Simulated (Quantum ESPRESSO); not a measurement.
# One base run on IrO2 (P4_2/mnm, 6 atoms in the cell) and variants with one to three settings moved

```xyz
6
Lattice="4.5377 0.0000 0.0000 0.0000 4.5377 0.0000 0.0000 0.0000 3.1996" Properties=species:S:1:pos:R:3 pbc="T T T"
Ir     2.2689     2.2689     1.5998
Ir     0.0000     0.0000     0.0000
O      3.1371     3.1371     0.0000
O      1.4006     1.4006     0.0000
O      3.6695     0.8683     1.5998
O      0.8683     3.6695     1.5998
```

Base run A: PBE, GBRV 1.5 ultrasoft (PBE) pseudopotentials (Quantum ESPRESSO), self-consistent single point.

Its settings: ecutwfc = 40 Ry; ecutrho = 320 Ry; occupations = smearing; smearing = methfessel-paxton; degauss = 0.019992 Ry; potentials = {Ir: ir_pbe_v1.2.uspp.F.UPF, O: o_pbe_v1.2.uspp.F.UPF}; K_POINTS = automatic 8 8 10 0 0 0; conv_thr = 1e-10 Ry.

The starting cell comes from a database of computed structures (which also holds hypothetical and non-ambient phases and stackings), without a prior relaxation at this level. Its lattice was rescaled by a random factor within 2.5 % of one. Spin polarisation is off.

ΔF is the free energy per atom less that of run A. A dash stands where there is no value to compare (another energy zero or no entropy term, no result, no spin, no clean gap, or a mesh too coarse for one). Absolute energies have different zeros for different potentials, functionals, Hubbard and dispersion terms and are not compared across them.

Runs:
- B: ecutrho: 320 Ry → 240 Ry
- C: degauss: 0.019992 Ry → 0.02205 Ry
- D: ecutwfc: 40 Ry → 24 Ry; ecutrho: 320 Ry → 192 Ry
- E: conv_thr: 1e-10 Ry → 7.3e-12 Ry
- F: degauss: 0.019992 Ry → 0.002205 Ry; K_POINTS: automatic 8 8 10 0 0 0 → automatic 9 9 12 0 0 0
- G: K_POINTS: automatic 8 8 10 0 0 0 → automatic 6 6 8 1 1 1
- H: ecutwfc: 40 Ry → 20 Ry; ecutrho: 320 Ry → 160 Ry
- I: degauss: 0.019992 Ry → 0.0147 Ry
- J: ecutwfc: 40 Ry → 55 Ry; ecutrho: 320 Ry → 550 Ry; pseudopotentials: {Ir: ir_pbe_v1.2.uspp.F.UPF, O: o_pbe_v1.2.uspp.F.UPF} → {Ir: Ir.pbe-n-kjpaw_psl.1.0.0.UPF, O: O.pbe-n-kjpaw_psl.0.1.UPF}
- K: conv_thr: 1e-10 Ry → 1e-09 Ry
- L: mixing_ndim: default → 2

```json
[
 {"run": "A", "ΔF (meV/atom)": "0.00", "pressure (GPa)": "-2.21", "largest force (eV/Å)": "0.016", "k-points": "90", "valence electrons": "54"},
 {"run": "B", "ΔF (meV/atom)": "0.09", "pressure (GPa)": "-2.22", "largest force (eV/Å)": "0.016", "k-points": "90", "valence electrons": "54"},
 {"run": "C", "ΔF (meV/atom)": "-0.02", "pressure (GPa)": "-2.20", "largest force (eV/Å)": "0.016", "k-points": "90", "valence electrons": "54"},
 {"run": "D", "ΔF (meV/atom)": "734.7", "pressure (GPa)": "-56.33", "largest force (eV/Å)": "0.004", "k-points": "90", "valence electrons": "54"},
 {"run": "E", "ΔF (meV/atom)": "0.00", "pressure (GPa)": "-2.22", "largest force (eV/Å)": "0.016", "k-points": "90", "valence electrons": "54"},
 {"run": "F", "ΔF (meV/atom)": "0.05", "pressure (GPa)": "-2.20", "largest force (eV/Å)": "0.030", "k-points": "105", "valence electrons": "54"},
 {"run": "G", "ΔF (meV/atom)": "0.54", "pressure (GPa)": "-2.18", "largest force (eV/Å)": "0.018", "k-points": "24", "valence electrons": "54"},
 {"run": "H", "ΔF (meV/atom)": "2584.0", "pressure (GPa)": "-165.62", "largest force (eV/Å)": "0.007", "k-points": "90", "valence electrons": "54"},
 {"run": "I", "ΔF (meV/atom)": "-0.13", "pressure (GPa)": "-2.23", "largest force (eV/Å)": "0.016", "k-points": "90", "valence electrons": "54"},
 {"run": "J", "ΔF (meV/atom)": "–", "pressure (GPa)": "-2.79", "largest force (eV/Å)": "0.026", "k-points": "90", "valence electrons": "42"},
 {"run": "K", "ΔF (meV/atom)": "0.00", "pressure (GPa)": "-2.21", "largest force (eV/Å)": "0.016", "k-points": "90", "valence electrons": "54"},
 {"run": "L", "ΔF (meV/atom)": "0.00", "pressure (GPa)": "-2.22", "largest force (eV/Å)": "0.016", "k-points": "90", "valence electrons": "54"}
]
```

Run D against A: The free energy goes up by 735 meV/atom, the pressure goes from -2.21 to -56.33 GPa and the largest force goes from 0.016 to 0.004 eV/Å.

Run F against A: The free energy hardly moves (within 1 meV/atom), the pressure hardly changes (-2.21 to -2.20 GPa) and the largest force goes from 0.016 to 0.030 eV/Å.
